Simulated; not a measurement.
A stack in vacuum: 4 layers of PtTe2, started at parallel, no shift (PtTe2 octahedral (1T); facing atoms over hollows or bridges).

These are PBE+D3(BJ) (plane waves to 420 eV, PAW) values and carry that method's errors. No spin–orbit coupling; with elements this heavy it can move edges by tenths of an eV. Its k-point mesh 12×12×1, Fermi–Dirac width 0.05 eV. A dipole correction is on. The atoms were relaxed with the in-plane lattice constant held at 3.97 Å.

Task: Predict its spacing.

Result: 
```
Quantity                                                                  Value
-----------------------------------------------------------  ------------------
gap between facing atomic planes                             2.42, 2.41, 2.42 Å
step of the vacuum level across the stack (top less bottom)             0.00 eV
work functions of the lower and upper faces                    4.36 and 4.36 eV
```
